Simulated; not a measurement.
## Convergence test for a (001) slab of ZnS (cut from a parent of space group no. 186; 12 atoms in the cell)

```
CELL_PARAMETERS angstrom
      3.89554     0.00000     0.00000
     -1.94777     3.37364     0.00000
      0.00000     0.00000    27.89890
ATOMIC_POSITIONS crystal
  Zn 0.33333 0.66667 0.62539
  Zn 0.66667 0.33333 0.29063
  Zn 0.66667 0.33333 0.51398
  Zn 0.33333 0.66667 0.17922
  Zn 0.00000 0.00000 0.40222
  Zn 0.00000 0.00000 0.73698
  S  0.33333 0.66667 0.70898
  S  0.66667 0.33333 0.37422
  S  0.66667 0.33333 0.59757
  S  0.33333 0.66667 0.26281
  S  0.00000 0.00000 0.48603
  S  0.00000 0.00000 0.82078
```

Method of the run: LDA (PW92), PAW files made with PBE (plane waves).

The starting cell comes from a database of computed structures (which also holds hypothetical and non-ambient phases and stackings), without a prior relaxation at this level. The slab is cut from that crystal, and its faces are unrelaxed. Its lattice was rescaled in the plane by a random factor within 2.5 % of one. Spin polarisation is off, though cut faces can carry moments; the slab shows no gap.

Held fixed: kpoints.mp_grid.grid = 7 7 1; hamiltonian.xc = lda; hamiltonian.pseudopotentials = {kind: paw} (the program's default PAW files); scf.occupations.method = fermi_dirac; scf.occupations.width = 0.01 Ry; efield.axis = 3; efield.dipole_correction = true.

ΔF is the free energy per atom less that of the last row (61.7 Ry).

```json
[
 {"basis.ecutwfc": "12.5 Ry", "ΔF (meV/atom)": "11058.5", "largest force (eV/Å)": "0.990", "plane waves": "1781", "iterations": "14"},
 {"basis.ecutwfc": "15.4 Ry", "ΔF (meV/atom)": "2668.8", "largest force (eV/Å)": "0.754", "plane waves": "2507", "iterations": "13"},
 {"basis.ecutwfc": "18.4 Ry", "ΔF (meV/atom)": "571.3", "largest force (eV/Å)": "0.832", "plane waves": "3203", "iterations": "13"},
 {"basis.ecutwfc": "21.7 Ry", "ΔF (meV/atom)": "79.0", "largest force (eV/Å)": "0.886", "plane waves": "4327", "iterations": "13"},
 {"basis.ecutwfc": "24.6 Ry", "ΔF (meV/atom)": "11.3", "largest force (eV/Å)": "0.915", "plane waves": "5105", "iterations": "14"},
 {"basis.ecutwfc": "27.9 Ry", "ΔF (meV/atom)": "?", "largest force (eV/Å)": "0.921", "plane waves": "6149", "iterations": "14"},
 {"basis.ecutwfc": "30.9 Ry", "ΔF (meV/atom)": "?", "largest force (eV/Å)": "0.921", "plane waves": "7269", "iterations": "14"},
 {"basis.ecutwfc": "35.6 Ry", "ΔF (meV/atom)": "1.15", "largest force (eV/Å)": "0.921", "plane waves": "8759", "iterations": "14"},
 {"basis.ecutwfc": "40.1 Ry", "ΔF (meV/atom)": "0.70", "largest force (eV/Å)": "0.922", "plane waves": "10709", "iterations": "14"},
 {"basis.ecutwfc": "46.3 Ry", "ΔF (meV/atom)": "0.28", "largest force (eV/Å)": "0.922", "plane waves": "13009", "iterations": "14"},
 {"basis.ecutwfc": "54 Ry", "ΔF (meV/atom)": "0.04", "largest force (eV/Å)": "0.922", "plane waves": "16629", "iterations": "14"},
 {"basis.ecutwfc": "61.7 Ry", "ΔF (meV/atom)": "0.00", "largest force (eV/Å)": "0.922", "plane waves": "20249", "iterations": "14"}
]
```

What belongs in the gaps?


- 27.9 Ry, ΔF (meV/atom): 3.4
- 30.9 Ry, ΔF (meV/atom): 2.2

Keys are those of the program.
